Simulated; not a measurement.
Candidates (primitive cells; geometry: cell and atoms relaxed with PBEsol):
A. CuI (F-43m), a = 4.1996 Å, b = 4.1996 Å, c = 4.1996 Å, α = 60.00°, β = 60.00°, γ = 60.00°
B. CsSnI3 (Pm-3m), a = b = c = 6.1348 Å, α = β = γ = 90.00°
C. TlI (Pm-3m), a = b = c = 4.137 Å, α = β = γ = 90.00°

Task: Order them by Seebeck coefficient, n-type 1e19 cm⁻³ (sign counted, least negative first) at the level PBEsol with spin-orbit coupling, rigid bands.

Result: A (-90 μV/K), C (-138 μV/K), B (-201 μV/K)

Seebeck coefficients are for the stated density at 300 K, with one relaxation time for all states and whether or not that doping can be reached.

CsSnI3 (Pm-3m): a high-temperature phase held by its symmetry. Its gap at this level is only 0.22 eV, which is far too small, and its conduction band edge is heavy (density-of-states mass 0.58 electron masses, against 0.10 for holes). Its large Seebeck coefficient rests on that edge and may not survive at a level that opens the gap. TlI (Pm-3m): also a high-temperature phase; at room temperature TlI is orthorhombic.
